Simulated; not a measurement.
Start from CdS in the wurtzite structure (space group P6_3mc, No. 186).

```
CELL_PARAMETERS angstrom
      4.16433     0.00000     0.00000
     -2.08216     3.60641     0.00000
      0.00000     0.00000     6.76883
ATOMIC_POSITIONS crystal
  Cd 0.66667 0.33333 0.00098
  Cd 0.33333 0.66667 0.50098
  S  0.66667 0.33333 0.62422
  S  0.33333 0.66667 0.12422
```

Cartesian axes are those of the cell as printed.

Calculations: r2SCAN, PAW, 500 eV (spin-orbit coupling left out), earlier PAW set.

For the base:

```
Property    Value
--------  -------
Band gap  1.63 eV
```

The change: a free-standing slab of 4 layers (16 atoms, 4 a layer) is cut normal to the y axis, with 15 Å of vacuum and the in-plane cell held at bulk.

Problem. Estimate the effect on the gap character.

Solution. The gap character comes out as direct at Γ.

Problem. How does this affect the band gap?

Solution. The band gap rises by 0.157 eV to 1.78 eV.

Problem. What happens to the excess energy per area of both faces?

Solution. The excess energy per area of both faces (slab less bulk energy over the cell's area: twice a surface energy) is 0.85 J/m².

Problem. Each 4-atom layer consists of two atomic planes, and d23 is the spacing between the second and third atomic planes from the surface. Estimate the effect on the change of the spacing d23 from its bulk value of 2.404 Å.

Solution. The change of the spacing d23 from its bulk value of 2.404 Å is +2.4 %.

Slab and bulk use different k-meshes, which limits the precision of the excess energy. Stability against distortions was not tested. Labels are those of the standard path for the cell's own space group.
